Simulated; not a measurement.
We consider SiS2 (Ibam, No. 72), described by PBEsol (PAW).

Numerical settings: plane-wave cutoff 520 eV, 8×8×8 k mesh, Fermi–Dirac smearing 0.01 eV, scalar-relativistic PAW data made under PBE.

Cell (relaxed at this level):

```yaml
crystal:
  lattice:
    - [-2.77274, 3.02098, 4.68483]
    - [2.77274, -3.02098, 4.68483]
    - [2.77274, 3.02098, -4.68483]
  atoms:
    - { symbol: Si, position: [0.00000, 0.75000, 0.75000] }
    - { symbol: Si, position: [0.00000, 0.25000, 0.25000] }
    - { symbol: S, position: [0.68528, 0.87915, 0.80613] }
    - { symbol: S, position: [0.07302, 0.37915, 0.69387] }
    - { symbol: S, position: [0.92698, 0.62085, 0.30613] }
    - { symbol: S, position: [0.31472, 0.12085, 0.19387] }
```

Task: Give the computed bulk modulus, band gap, smallest direct gap on the k points sampled and Γ–Γ gap.

Result: 
bulk modulus: 3.33 GPa
band gap: 2.80 eV (indirect)
smallest direct gap on the k points sampled: 2.93 eV
Γ–Γ gap: 3.98 eV

Note: the volume lies 6 % above that of the published cell; the bulk modulus comes from volumes at which shape and atoms were relaxed.

Static lattice: no zero-point or thermal effects.
